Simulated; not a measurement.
# Polytypes of BN

Each stacking of close-packed layers was relaxed in full (another structure type may lie lower); h and c name layers with hexagonal and cubic neighbours, and n counts the layers along c. The k-point meshes leave errors of the order of half a meV per atom in these differences.

All values below come from PBE (plane waves to 420 eV, PAW). Spin–orbit coupling is left out; PBE gaps are too small against experiment.

| polytype (h, c layers) | hexagonality (%) | space group | a (Å) | c/(n a) | E − E(3C), PBE (meV/atom) | PBE gap (eV) | HSE06 gap (eV) |
|---|---|---|---|---|---|---|---|
| 9H (hccccchcc) | 22 | P3m1 | 2.561 | 0.8188 | +3.1 | – | – |
| 24R (hccchhch) | 50 | R3m | 2.559 | 0.8217 | +7.9 | – | – |
| 10H (hcchhhhhcc) | 60 | P3m1 | 2.558 | 0.8227 | +9.7 | – | – |
| 10H (hcchchhhhc) | 60 | P3m1 | 2.558 | 0.8227 | +9.4 | – | – |
| 9H (hcchhchhh) | 67 | P3m1 | 2.557 | 0.8234 | +10.8 | – | – |
| 8H (hchhhhhc) | 75 | P3m1 | 2.557 | 0.8243 | +12.2 | – | – |
| 2H (hh) | 100 | P6_3mc | 2.555 | 0.8269 | +17.2 | 5.23 | – |
